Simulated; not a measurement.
A self-consistent single point of Zr4Al3 (P6/mmm, 7 atoms in the cell) with the unnamed code.

Method: LDA (PW92) with spin-orbit coupling, PAW files made with PBE (plane waves; the unnamed code).

```
CELL_PARAMETERS angstrom
      5.46907     0.00000     0.00000
     -2.73453     4.73635     0.00000
      0.00000     0.00000     5.42910
ATOMIC_POSITIONS crystal
  Zr 0.00000 0.00000 0.26033
  Zr 0.00000 0.00000 0.73967
  Zr 0.33333 0.66667 0.50000
  Zr 0.66667 0.33333 0.50000
  Al 0.00000 0.50000 0.00000
  Al 0.50000 0.00000 0.00000
  Al 0.50000 0.50000 0.00000
```

Reference input (self-consistent single point, DFT, LDA (PW92), plane waves, PAW files made with PBE): basis.ecutwfc = 420 eV; kpoints.mp_grid.grid = 5 5 4; hamiltonian.xc = lda; hamiltonian.pseudopotentials = {kind: paw} (an earlier, softer set of the program's PAW files); scf.occupations.method = fermi_dirac; scf.occupations.width = 0.1 eV. This run's input differs from it in these lines:

Unnamed-code input:
```diff
@@ -20,3 +20,6 @@
   xc: lda
-  pseudopotentials: { paw: { folder: ./paw }, kind: paw }
+  pseudopotentials: { paw: { folder: ./paw }, kind: paw_fr }
+magnetization:
+  noncollinear: true
+  spin_orbit: true
 scf:
```

Output (repeated stretches shortened):

```
SCF iter   1: F=—  HF=-17856.209485 eV  |F-HF|=—  |Δ(HF+E_count)|=         —  Δρ=3.36e-2  dr2=4.26e0  dr2_m=0.00e0 (ungated)  ethr=3.10e-3  |M|=0.00e0 ∫|m|=0.00e0 μB  |m|>n=0.0e0 m-floor=0.0e0 τ_xc=0.0e0  β_m=0.30  ⟨swp⟩=6.0  Hψ=2831  notcnv=0
all-band conjugate gradients solve this SCF's bands
preconditioner: auto → Kerker (q_TF=auto, 2.347 Å⁻¹)
spin=Noncollinear: Kerker preconditioning applied to the charge; magnetization (m_x, m_y, m_z) channels mix plain (no charge-response kernel on spin).
   [... lines left out ...]
SCF iter   7: F=—  HF=-17855.047406 eV  |F-HF|=—  |Δ(HF+E_count)|=   7.23e-5  Δρ=1.22e-5  dr2=5.39e-7  dr2_m=0.00e0 (ungated)  ethr=1.32e-8  |M|=0.00e0 ∫|m|=0.00e0 μB  |m|>n=0.0e0 m-floor=0.0e0 τ_xc=0.0e0  β_m=0.97  ⟨swp⟩=2.1  Hψ=719  notcnv=0
SCF iter   8: F=-17855.047406 eV  HF=-17855.047406 eV  |F-HF|=5.98e-9  |Δ(HF+E_count)|=   1.05e-7  Δρ=2.28e-6  dr2=8.27e-9  dr2_m=0.00e0 (ungated)  ethr=1.75e-10  |M|=0.00e0 ∫|m|=0.00e0 μB  |m|>n=0.0e0 m-floor=0.0e0 τ_xc=0.0e0  ⟨swp⟩=8.4  Hψ=2050  notcnv=0
SCF 1 converged in 8 iterations: F = -17855.047406 eV  dr2 = 8.27e-9
Magnetization: |M| = 0.0000 μB,  M = (+0.0000, +0.0000, +0.0000) μB
Absolute magnetization: 0.0000 μB (∫|m|)
  site 0: m = (+0.0000, +0.0000, +0.0000) μB, |m| = 0.0000 μB  (R = 1.07 Å)
  site 1: m = (+0.0000, +0.0000, +0.0000) μB, |m| = 0.0000 μB  (R = 1.07 Å)
  site 2: m = (+0.0000, +0.0000, +0.0000) μB, |m| = 0.0000 μB  (R = 1.30 Å)
  site 3: m = (+0.0000, +0.0000, +0.0000) μB, |m| = 0.0000 μB  (R = 1.30 Å)
  site 4: m = (+0.0000, +0.0000, +0.0000) μB, |m| = 0.0000 μB  (R = 1.13 Å)
  site 5: m = (+0.0000, +0.0000, +0.0000) μB, |m| = 0.0000 μB  (R = 1.13 Å)
  site 6: m = (+0.0000, +0.0000, +0.0000) μB, |m| = 0.0000 μB  (R = 1.13 Å)
Free energy (F): -17855.047406 eV
Internal energy: -17854.907562 eV  (E = F + TS)
E sigma→0 (E₀):  -17854.977484 eV
   [... lines left out ...]
Fermi energy:    11.406286 eV
   [... lines left out ...]
  atom   7  Al    -0.00000000     0.00000000     0.00000000
--- Stress (GPa, compression-positive) ---
       -6.788713       0.000000       0.000000
        0.000000      -6.788713       0.000000
        0.000000       0.000000      -7.527774
  P = ⅓ Tr σ = -7.0351 GPa (-70.351 kbar)
  The stress holds the Pulay correction. Without it, at fixed plane waves, as pw.x and ABINIT print it: P = -7.0507 GPa
```

The run converged in 8 iterations. Against the reference run the pressure moves little (-7.03 to -7.04 GPa) and the largest force hardly changes (0.054 to 0.052 eV/Å).

The starting cell comes from a database of computed structures (which also holds hypothetical and non-ambient phases and stackings), without a prior relaxation at this level. Its lattice was rescaled by a random factor within 2.5 % of one. With a pressure of about -7 GPa the cell is away from its equilibrium volume at this level. The unnamed code's pressure includes its estimate of the finite-basis (Pulay) stress.

Cost on one core of a shared machine: roughly 40 s.
